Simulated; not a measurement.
# CdSe, response to strain and stress

Start from CdSe in the zinc blende structure (space group F-43m, No. 216; a = 6.1333 Å). Axes: x, y, z lie along the cube axes.

Atoms relax in every strained cell; under biaxial strain the out-of-plane vector relaxes, under stress the whole cell.

The values are results of r2SCAN, no spin-orbit coupling, not measurements.

Notes on the quantities. energy relative to the base: free energy F.

```json
[
 {"change": "base", "pressure": "0.01 GPa", "band gap": "1.04 eV", "energy relative to the base": "0 meV/atom", "shortest interatomic distance": "2.656 Å"},
 {"change": "biaxial strain −4.63 %, plane normal [001]", "pressure": "1.51 GPa", "band gap": "0.94 eV", "energy relative to the base": "+18 meV/atom", "shortest interatomic distance": "2.634 Å"},
 {"change": "biaxial strain −0.20 %, plane normal [110]", "pressure": "0.11 GPa", "band gap": "1.04 eV", "energy relative to the base": "+0.1 meV/atom", "shortest interatomic distance": "2.653 Å"},
 {"change": "biaxial strain +3.82 %, plane normal [110]", "pressure": "-1.98 GPa", "band gap": "0.71 eV", "energy relative to the base": "+20 meV/atom", "shortest interatomic distance": "2.681 Å"},
 {"change": "isotropic strain −0.59 %", "pressure": "0.96 GPa", "band gap": "1.08 eV", "energy relative to the base": "+1.5 meV/atom", "shortest interatomic distance": "2.640 Å"},
 {"change": "isotropic strain +0.56 %", "pressure": "-0.83 GPa", "band gap": "1.00 eV", "energy relative to the base": "+1.3 meV/atom", "shortest interatomic distance": "2.671 Å"},
 {"change": "uniaxial strain ε_zz = +0.70 %", "pressure": "-0.35 GPa", "band gap": "1.02 eV", "energy relative to the base": "+0.3 meV/atom", "shortest interatomic distance": "2.662 Å"},
 {"change": "0.5 GPa uniaxial tension along z", "pressure": "–", "band gap": "1.00 eV", "energy relative to the base": "+0.8 meV/atom", "shortest interatomic distance": "2.659 Å"},
 {"change": "2 GPa uniaxial compression along x", "pressure": "–", "band gap": "[?]", "energy relative to the base": "[?]", "shortest interatomic distance": "[?]"},
 {"change": "tensor shear ε_xz = −2.31 %", "pressure": "-0.02 GPa", "band gap": "0.92 eV", "energy relative to the base": "+4.3 meV/atom", "shortest interatomic distance": "2.651 Å"}
]
```

Task: What belongs in the blanks?

Result: 
- 2 GPa uniaxial compression along x, band gap: 0.76 eV
- 2 GPa uniaxial compression along x, energy relative to the base: +34 meV/atom
- 2 GPa uniaxial compression along x, shortest interatomic distance: 2.652 Å

A biaxial case was relaxed in a doubled cell and then solved in the primitive one. Relaxations keep the symmetry that start and load share; stability was not tested. The cell may lie outside the range where this phase exists.
